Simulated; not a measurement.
An input (r2SCAN (PAW, scalar-relativistic without spin-orbit coupling)):

Input:
```yaml
crystal:
  lattice:
    - [2.4193297872, 1.3968007039, 4.4808516718]
    - [-2.4193297872, 1.3968007039, 4.4808516718]
    - [0, -2.7936014078, 4.4808516718]
  atoms:
    - { symbol: Ir, position: [0, 0, 0] }
    - { symbol: Ir, position: [0.5, 0.5, 0.5] }
    - { symbol: F, position: [0.9198312605, 0.25, 0.5801687395] }
    - { symbol: F, position: [0.0801687395, 0.75, 0.4198312605] }
    - { symbol: F, position: [0.5801687395, 0.9198312605, 0.25] }
    - { symbol: F, position: [0.4198312605, 0.0801687395, 0.75] }
    - { symbol: F, position: [0.25, 0.5801687395, 0.9198312605] }
    - { symbol: F, position: [0.75, 0.4198312605, 0.0801687395] }
basis: { ecutwfc: 500, ecutrho_ratio: 4, xc_grid: 4, fft_grid_basis: typed }
kpoints: { mp_grid: { grid: [8, 8, 8] } }
hamiltonian:
  xc: r2scan
  dispersion: none
  pseudopotentials: { kind: paw }
scf: { occupations: { method: fermi_dirac, width: 0.05 }, convergence: { dr2_threshold: 0.0000000008 } }
relax: { f_tol: 0.005, max_steps: 50 }
output: { forces: true, stress: true }
checkpoint: { write: state.ck, write_every: 1000 }
```

Which symmetry and how many k-points will the program report, and about how many plane waves at Γ?

Space group R-3c (ITA 167) with 12 operations, k-points 65 of 512, and 2297 plane waves at Γ.

And the final pressure?

5.20 GPa (compression positive).

The cells carry an imposed strain or load. Stability against distortions was not tested. The cell was made from IrF$_{3}$ (space group R-3c, No. 167) by this change: isotropic strain −2.06 %.
